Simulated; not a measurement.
Take Mo₃Si in the A15 (Cr3Si type) structure (space group Pm-3n, No. 223; a = 4.885 Å) as the base. Axes: x, y, z lie along the cube axes.

Structures relaxed with r2SCAN, no spin-orbit coupling, earlier PAW set.

Base:

Simulated powder pattern, Mo Kα, λ = 0.71073 Å (kinematic, ideal powder, no thermal factors, no anomalous dispersion; the 10 strongest lines at most, above 2 %, up to 2θ = 40°):

| 2θ (°) | I/Imax (%) | hkl |
|---|---|---|
| 11.81 | 20 | (110) |
| 16.73 | 14 | (200) |
| 18.72 | 100 | (210) |
| 20.53 | 32 | (211) |
| 29.19 | 16 | (222) |
| 30.41 | 24 | (320) |
| 31.59 | 18 | (321) |
| 33.83 | 11 | (400) |
| 37.97 | 4.8 | (420) |
| 38.95 | 21 | (421) |

After one change:

Simulated powder pattern, Mo Kα, λ = 0.71073 Å (kinematic, ideal powder, no thermal factors, no anomalous dispersion; the 10 strongest lines at most, above 2 %, up to 2θ = 40°):

```json
[
 {"2θ (°)": "11.83", "I/Imax (%)": "40"},
 {"2θ (°)": "16.85", "I/Imax (%)": "28"},
 {"2θ (°)": "18.69", "I/Imax (%)": "100"},
 {"2θ (°)": "18.81", "I/Imax (%)": "98"},
 {"2θ (°)": "18.85", "I/Imax (%)": "98"},
 {"2θ (°)": "20.52", "I/Imax (%)": "32"},
 {"2θ (°)": "20.63", "I/Imax (%)": "63"},
 {"2θ (°)": "29.29", "I/Imax (%)": "49"},
 {"2θ (°)": "30.39", "I/Imax (%)": "24"},
 {"2θ (°)": "30.52", "I/Imax (%)": "23"}
]
```

**Question.** Name the change that was made.
(A) biaxial strain +1.11 %, plane normal [001], relaxed out of plane
(B) biaxial strain −0.67 %, plane normal [001], relaxed out of plane
(C) biaxial strain −1.67 %, plane normal [001], relaxed out of plane
(D) uniaxial strain ε_yy = −0.14 %

**Answer.** B, biaxial strain −0.67 %, plane normal [001], relaxed out of plane. Its volume per atom is 14.43 Å³ against 14.57 Å³, and its space group is P4_2/mmc (No. 131).

Stability against distortions was not tested. The final runs are not spin-polarised.
